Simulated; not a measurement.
Levels about the gap of amorphous Ba$_{12}$Ti$_{12}$O$_{36}$ (60 atoms in a cell of 997 Å³, 4.66 g/cm³; zone centre alone, so wide bands show as single levels with stretches between that a denser mesh fills), at the geometry that PBE relaxed, where it gives 0.1 GPa on a denser mesh. The participation number counts the atoms over which a state spreads; weights are charges in smoothed Voronoi cells. The levels come from a single point, so bond lengths are those of that geometry. Method of the levels: PBE, scalar-relativistic without spin-orbit coupling. Sampling: the zone centre alone; Fermi-Dirac width 0.02 eV; no spin polarisation. At PBE the highest filled level is localised (a band-tail or defect state), while the next two below it spread over more atoms.

Preparation: random packing, a CHGNet melt and quench, and a DFT relaxation. O atoms were pushed apart under 1.9 Å during the dynamics, to hinder bonds among them. The hot cell started wider than the set density and was brought back towards it in steps. It is the lowest in DFT energy of 2 quenches. It is a model cell: composition and starting density were chosen by hand, and all elements were melted together. No dispersion term was used. Its density started from a set value of 4.93 and ended at 4.66 g/cm³. The quench (nominally 280 K/ps over its main leg) was far faster than any real one, so the model tends to hold more defects than a real film. One small periodic cell is one sample of the glass; other quenches scatter about these values. The volume was free in the relaxation, at fixed shape. Stress components on the final sampling reach 1.5 GPa.

```tsv
E - E(highest filled), eV	filling	participation number	largest on	weight O	weight Ti	weight Ba
-0.34	filled	17.1	O, 4 neighbours	0.92	0.03	0.05
-0.29	filled	7.8	O, 5 neighbours	0.91	0.04	0.05
-0.25	filled	15.6	O, 5 neighbours	0.93	0.04	0.03
-0.24	filled	6.9	O, 5 neighbours	0.92	0.03	0.05
-0.17	filled	15.6	O, 4 neighbours	0.93	0.04	0.03
-0.09	filled	14.3	O, 4 neighbours	0.94	0.04	0.02
0.00	filled	3.7	O, 5 neighbours	0.94	0.03	0.03
2.92	empty	9.2	Ti, 6 neighbours	0.23	0.75	0.02
2.97	empty	6.0	Ti, 6 neighbours	0.22	0.74	0.04
3.06	empty	10.1	Ti, 5 neighbours	0.22	0.75	0.03
3.16	empty	14.0	Ti, 6 neighbours	0.27	0.63	0.10
3.21	empty	23.1	Ba, 9 neighbours	0.32	0.45	0.23
3.27	empty	16.3	Ti, 5 neighbours	0.25	0.66	0.09
3.32	empty	14.9	Ti, 5 neighbours	0.27	0.64	0.09
```

Most localised among these is the filled level at +0.00 eV, on a O atom, which has 5 neighbours (Ti 1.96 Å, Ba 2.70 Å, Ba 2.83 Å, Ba 3.15 Å, Ba 3.49 Å).
